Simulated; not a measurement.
SnO2: pressure series

The reference is SnO2 in the rutile structure (space group P4_2/mnm, No. 136; a = 4.769 Å, c = 3.212 Å).

Cell and atoms are relaxed at each pressure.

Computed with Kohn–Sham DFT with the PBEsol functional, run with PAW and 420 eV plane waves, scalar-relativistic without spin-orbit coupling.

Notes on the quantities. enthalpy: H = E + PV relative to the base's energy.

```json
[
 {"case": "base", "band gap": "0.92 eV", "enthalpy": "–", "volume per atom": "12.18 Å³"},
 {"case": "pressure −2 GPa", "band gap": "0.81 eV", "enthalpy": "-0.15 eV/atom", "volume per atom": "12.31 Å³"},
 {"case": "pressure −1 GPa", "band gap": "0.86 eV", "enthalpy": "-0.08 eV/atom", "volume per atom": "12.24 Å³"},
 {"case": "pressure 2.1 GPa", "band gap": "1.03 eV", "enthalpy": "+0.16 eV/atom", "volume per atom": "12.04 Å³"},
 {"case": "pressure 4.5 GPa", "band gap": "1.15 eV", "enthalpy": "+0.34 eV/atom", "volume per atom": "11.90 Å³"},
 {"case": "pressure 9 GPa", "band gap": "1.37 eV", "enthalpy": "+0.67 eV/atom", "volume per atom": "11.66 Å³"},
 {"case": "pressure 15 GPa", "band gap": "1.65 eV", "enthalpy": "+1.10 eV/atom", "volume per atom": "11.38 Å³"},
 {"case": "pressure 22.5 GPa", "band gap": "1.97 eV", "enthalpy": "+1.63 eV/atom", "volume per atom": "11.08 Å³"},
 {"case": "pressure 30 GPa", "band gap": "2.27 eV", "enthalpy": "+2.14 eV/atom", "volume per atom": "10.81 Å³"}
]
```

Load acts through the strain it causes; cell and atoms are relaxed under it. No phonon test of stability was made. Competing high-pressure phases were not computed.
